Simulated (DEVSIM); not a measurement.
System: Schottky contact on n-type In0.49Ga0.51P, at 300 K.

| layer (left to right) | material | thickness (μm) | Nd (cm⁻³) | τn (s) | τp (s) |
|---|---|---|---|---|---|
| 1 | In0.49Ga0.51P | 2.30 | 2.1e16 | 1.6e-9 | 1.6e-9 |

Left contact: Schottky, work function 5.17 eV, emission velocity 1.7e6 cm/s. Right contact: ohmic. Voltage is applied to the left contact. Recombination: SRH at mid-gap, Auger. Mobility is constant in doping.

This is a model device: material constants are rounded textbook-type values typed into the input, and sizes, dopings and lifetimes were drawn at random. Values at 300 K.

```tsv
parameter	In0.49Ga0.51P
gap (eV)	1.89
affinity (eV)	4
permittivity	11.8
Nc (cm⁻³)	9e17
Nv (cm⁻³)	1.3e19
μn (cm²/Vs)	1500
μp (cm²/Vs)	80
Cn (cm⁶/s)	3e-30
Cp (cm⁶/s)	3e-30
```

Model (solved in DEVSIM): 1D drift-diffusion, Boltzmann statistics, complete ionisation; no tunnelling, impact ionisation, image-force lowering or self-heating. Metal contacts follow the ideal Schottky-Mott rule: no Fermi-level pinning, no interface dipoles.

The metal work function was swept, all else fixed.

```json
[
 {"metal work function (eV)": "5.02", "potential step across the device at zero bias (V)": "0.923", "dark forward voltage at 1 A/cm² (V)": "0.700", "largest field in the device at zero bias (V/cm)": "76000", "dark forward voltage at 100 A/cm² (V)": "0.826"},
 {"metal work function (eV)": "5.07", "potential step across the device at zero bias (V)": "0.973", "dark forward voltage at 1 A/cm² (V)": "0.750", "largest field in the device at zero bias (V/cm)": "78000", "dark forward voltage at 100 A/cm² (V)": "0.876"},
 {"metal work function (eV)": "5.12", "potential step across the device at zero bias (V)": "1.023", "dark forward voltage at 1 A/cm² (V)": "0.800", "largest field in the device at zero bias (V/cm)": "80000", "dark forward voltage at 100 A/cm² (V)": "0.926"},
 {"metal work function (eV)": "5.17", "potential step across the device at zero bias (V)": "1.073", "dark forward voltage at 1 A/cm² (V)": "0.850", "largest field in the device at zero bias (V/cm)": "82000", "dark forward voltage at 100 A/cm² (V)": "0.976"},
 {"metal work function (eV)": "5.22", "potential step across the device at zero bias (V)": "1.123", "dark forward voltage at 1 A/cm² (V)": "0.900", "largest field in the device at zero bias (V/cm)": "84000", "dark forward voltage at 100 A/cm² (V)": "1.026"},
 {"metal work function (eV)": "5.27", "potential step across the device at zero bias (V)": "1.173", "dark forward voltage at 1 A/cm² (V)": "0.950", "largest field in the device at zero bias (V/cm)": "86000", "dark forward voltage at 100 A/cm² (V)": "1.076"},
 {"metal work function (eV)": "5.32", "potential step across the device at zero bias (V)": "1.223", "dark forward voltage at 1 A/cm² (V)": "1.000", "largest field in the device at zero bias (V/cm)": "88000", "dark forward voltage at 100 A/cm² (V)": "1.126"},
 {"metal work function (eV)": "5.37", "potential step across the device at zero bias (V)": "1.273", "dark forward voltage at 1 A/cm² (V)": "1.050", "largest field in the device at zero bias (V/cm)": "89000", "dark forward voltage at 100 A/cm² (V)": "1.176"}
]
```

From the first row to the last the potential step across the device at zero bias goes from 0.923 to 1.273. From the first row to the last the dark forward voltage at 1 A/cm² goes from 0.700 to 1.050.
